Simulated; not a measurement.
A computed series for TiB2: response to strain

Consider TiB2 (space group P6/mmm, No. 191; a = 3.017 Å, c = 3.185 Å). Axes: x lies along a and z along c of the hexagonal cell.

Strains are applied to the cell and any free atomic positions relax.

Level of theory: plane-wave PAW DFT at the PBEsol level (unnamed code 420 eV), no SOC.

Candidates:
(a) uniaxial strain ε_zz = +1.00 %
(b) uniaxial strain ε_zz = +2.50 %
(c) uniaxial strain ε_zz = +0.50 %
(d) uniaxial strain ε_zz = −2.00 %

Notes on the quantities. energy relative to the base: free energy F.

Problem. Order them by energy relative to the base, lowest first.

Solution. (c) uniaxial strain ε_zz = +0.50 % (+0.3 meV/atom), (a) uniaxial strain ε_zz = +1.00 % (+1.2 meV/atom), (d) uniaxial strain ε_zz = −2.00 % (+5.0 meV/atom), (b) uniaxial strain ε_zz = +2.50 % (+7.4 meV/atom)

The mesh was chosen for an insulator and is coarse for the gapless case. Without a gap, meshes like the base's 13×13×10 leave anisotropic stresses uncertain by several tenths of a GPa, and small strain energies with them. Stability against distortions was not tested. The final runs are not spin-polarised.
